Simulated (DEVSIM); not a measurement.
System: abrupt In0.49Ga0.51P n-p junction, at 400 K.

| layer (left to right) | material | thickness (μm) | Nd (cm⁻³) | Na (cm⁻³) | τn (s) | τp (s) |
|---|---|---|---|---|---|---|
| 1 | In0.49Ga0.51P | 10.0 | 1.2e16 | - | 6.4e-8 | 6.4e-8 |
| 2 | In0.49Ga0.51P | 11.0 | - | 7.4e14 | 6.4e-8 | 6.4e-8 |

Left contact: ohmic. Right contact: ohmic. Voltage is applied to the left contact. Recombination: SRH at mid-gap, Auger. Mobility is μmin + (μ − μmin)/(1 + (N/Nref)^α).

The device is made up for the run: typed textbook-type constants, with dimensions and the other settings drawn at random. Values at 300 K; Nc and Nv go as T^1.5, mobilities as T to minus their exponent, the gap by Varshni's rule with the affinity fixed.

```csv
parameter,In0.49Ga0.51P
gap (eV),1.89
affinity (eV),4
permittivity,11.8
Nc (cm⁻³),9e17
Nv (cm⁻³),1.3e19
μn (cm²/Vs),1500
μp (cm²/Vs),80
"μn,min",400
"μp,min",15
"Nref,n",2e16
"Nref,p",1.5e17
αn,0.7
αp,0.8
T exponent of μn,1.66
T exponent of μp,2
Cn (cm⁶/s),3e-30
Cp (cm⁶/s),3e-30
Varshni α (eV/K),0.0005
Varshni β (K),250
```

Simulated with DEVSIM: 1D drift-diffusion, Boltzmann statistics, complete ionisation; no tunnelling, impact ionisation, image-force lowering or self-heating.

Problem. Tabulate band edges, carrier densities and field at -1.3 V on the left contact.

Solution. Energies count from the Fermi level of the right contact; mesh points crowd at the junctions.

```csv
x (μm),Ec (eV),Ev (eV),n (cm⁻³),p (cm⁻³),field (V/cm)
0.000,1.464,-0.385,1.2e16,< 1e2,≈ 0
0.03728,1.464,-0.385,1.2e16,4.3e10,≈ 0
0.1322,1.464,-0.385,1.2e16,1.5e11,≈ 0
0.3737,1.464,-0.385,1.2e16,4.3e11,≈ 0
1.377,1.463,-0.385,1.2e16,1.6e12,≈ 0
3.543,1.463,-0.386,1.2e16,5.0e12,≈ 0
7.179,1.461,-0.387,1.2e16,1.8e13,≈ 0
9.217,1.461,-0.388,1.2e16,3.5e13,≈ 0
9.707,1.461,-0.388,1.2e16,4.1e13,≈ 0
9.904,1.465,-0.384,1.1e16,4.9e13,1000
9.977,1.482,-0.366,6.4e15,8.4e13,4600
10.02,1.507,-0.342,3.1e15,1.7e14,5700
10.08,1.535,-0.314,1.4e15,3.9e14,3200
10.25,1.564,-0.285,5.9e14,9.0e14,780
10.95,1.571,-0.277,4.1e14,1.2e15,-26
12.46,1.566,-0.282,3.4e14,1.1e15,-41
16.13,1.545,-0.303,2.1e14,9.5e14,-73
19.10,1.519,-0.329,1.1e14,8.5e14,-100
20.48,1.504,-0.345,3.6e13,7.7e14,-130
20.81,1.500,-0.349,1.4e13,7.5e14,-130
20.94,1.498,-0.351,4.5e12,7.4e14,-130
21.00,1.497,-0.352,< 1e2,7.4e14,-130
```
